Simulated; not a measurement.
# MgO, alloy series

Take MgO in the rock salt structure (space group Fm-3m, No. 225; a = 4.204 Å) as the base.

The other end (x = 1) is SrO in the rock salt structure (space group Fm-3m, No. 225): 17.17 Å³/atom, gap 3.80 eV.

Sr replaces a fraction x of Mg; each row is one arrangement (x, atoms in the cell, starting space group or random), fully relaxed.

Calculations: r2SCAN/PAW, without spin-orbit coupling.

Notes on the quantities. bowing parameter b of this ordering: Eg = [1−x] Eg[0] + x Eg[1] − b x [1−x].

```json
[
 {"variant": "base", "mixing energy": "–", "density": "3.60 g/cm³", "bowing parameter b of this ordering": "–"},
 {"variant": "x(Sr) = 0.25, 8 atoms, P4/mmm", "mixing energy": "+0.281 eV/atom", "density": "3.94 g/cm³", "bowing parameter b of this ordering": "11.8 eV"},
 {"variant": "x(Sr) = 0.333, 6 atoms, Immm", "mixing energy": "+0.233 eV/atom", "density": "4.20 g/cm³", "bowing parameter b of this ordering": "4.2 eV"},
 {"variant": "x(Sr) = 0.5, 8 atoms, C2/m", "mixing energy": "+0.246 eV/atom", "density": "4.45 g/cm³", "bowing parameter b of this ordering": "2.9 eV"},
 {"variant": "x(Sr) = 0.5, 8 atoms, I4_1/amd", "mixing energy": "+0.231 eV/atom", "density": "4.41 g/cm³", "bowing parameter b of this ordering": "2.6 eV"},
 {"variant": "x(Sr) = 0.75, 8 atoms, P4/mmm", "mixing energy": "+189 meV/atom", "density": "4.67 g/cm³", "bowing parameter b of this ordering": "3.3 eV"},
 {"variant": "x(Sr) = 0.75, 8 atoms, C2/m", "mixing energy": "+170 meV/atom", "density": "4.79 g/cm³", "bowing parameter b of this ordering": "1.2 eV"},
 {"variant": "x(Sr) = 0.75, 8 atoms, I4/mmm", "mixing energy": "+177 meV/atom", "density": "4.73 g/cm³", "bowing parameter b of this ordering": "2.1 eV"}
]
```

These are small ordered cells, not random alloys; other orderings at the same x differ. Gaps are Kohn–Sham eigenvalue differences; semilocal functionals usually give less than the measured gap. No phonon test of stability was made.
